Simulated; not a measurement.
Band structure of LuIr2 (Fd-3m, 6 atoms in the cell).

```xyz
6
Lattice="0.0000 3.6889 3.6889 3.6889 0.0000 3.6889 3.6889 3.6889 0.0000" Properties=species:S:1:pos:R:3 pbc="T T T"
Lu     5.5334     5.5334     5.5334
Lu     3.6889     3.6889     3.6889
Ir     2.7667     0.9222     2.7667
Ir     0.9222     0.9222     0.9222
Ir     0.9222     2.7667     2.7667
Ir     2.7667     2.7667     0.9222
```

Method of the run: PBEsol, PAW files made with PBE (plane waves).

Settings: kpoints.mp_grid.grid = 6 6 6; hamiltonian.xc = pbesol; hamiltonian.pseudopotentials = {kind: paw} (the program's default PAW files); scf.occupations.method = fermi_dirac; scf.occupations.width = 0.136 eV; kpoints.band_path.npoints = 8.

The starting cell comes from a database of computed structures (which also holds hypothetical and non-ambient phases and stackings), without a prior relaxation at this level. Its lattice was rescaled by a random factor within 2.5 % of one. Spin-orbit coupling is off. Spin polarisation is off.

Levels in eV from the Fermi level, bands 56 to 63:
| point | 56 | 57 | 58 | 59 | 60 | 61 | 62 | 63 |
|---|---|---|---|---|---|---|---|---|
| Γ | -0.69 | -0.67 | -0.67 | -0.11 | -0.11 | -0.11 | 1.09 | 2.50 |
| X | -2.73 | -0.71 | -0.71 | -0.60 | -0.60 | 0.43 | 0.43 | 2.87 |
| W | -1.72 | -1.58 | -1.58 | 0.03 | 0.03 | 0.90 | 0.90 | 2.56 |
| K | -2.05 | -1.29 | -1.20 | -0.36 | 0.07 | 0.80 | 0.86 | 2.44 |
| L | -0.88 | -0.81 | -0.33 | -0.33 | 1.03 | 1.27 | 1.27 | 1.67 |
| U | -2.05 | -1.29 | -1.20 | -0.36 | 0.07 | 0.80 | 0.86 | 2.44 |

Bands cross the Fermi level along this path, so the cell is metallic at this level.

Keys are those of the program.
